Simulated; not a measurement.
# BAs: response to strain

Consider BAs in the zinc blende structure (space group F-43m, No. 216; a = 4.809 Å).

Strains are applied to the cell and any free atomic positions relax.

Level of theory: PBE (plane waves to 420 eV, PAW, scalar-relativistic without spin-orbit coupling).

Notes on the quantities. hole mass: degenerate bands, along [100].

```
case                      volume per atom  smallest direct gap                   hole mass
------------------------  ---------------  -------------------  --------------------------
base                             13.90 Å³              3.26 eV  0.21, 0.24, 0.24 mₑ (at Γ)
isotropic strain −3.00 %         12.69 Å³                  ___  0.22, 0.22, 0.25 mₑ (at Γ)
isotropic strain −2.00 %         13.09 Å³              3.33 eV  0.23, 0.23, 0.24 mₑ (at Γ)
isotropic strain −1.00 %         13.49 Å³              3.29 eV              0.23 mₑ (at Γ)
isotropic strain +0.50 %         14.11 Å³              3.24 eV  0.21, 0.24, 0.24 mₑ (at Γ)
isotropic strain +1.00 %         14.33 Å³                  ___  0.20, 0.24, 0.24 mₑ (at Γ)
isotropic strain +1.50 %         14.54 Å³              3.20 eV  0.19, 0.25, 0.25 mₑ (at Γ)
isotropic strain +2.00 %         14.76 Å³              3.19 eV  0.19, 0.25, 0.25 mₑ (at Γ)
isotropic strain +2.50 %         14.97 Å³              3.17 eV  0.18, 0.25, 0.25 mₑ (at Γ)
isotropic strain +3.00 %         15.19 Å³              3.14 eV  0.17, 0.25, 0.25 mₑ (at Γ)
```

Q: Some entries are withheld; estimate them.

A: 
- isotropic strain −3.00 %, smallest direct gap: 3.37 eV
- isotropic strain +1.00 %, smallest direct gap: 3.22 eV

Masses are band curvatures over ±0.01 Å⁻¹ around the edge. Stability against distortions was not tested.

The program is a first-principles code.
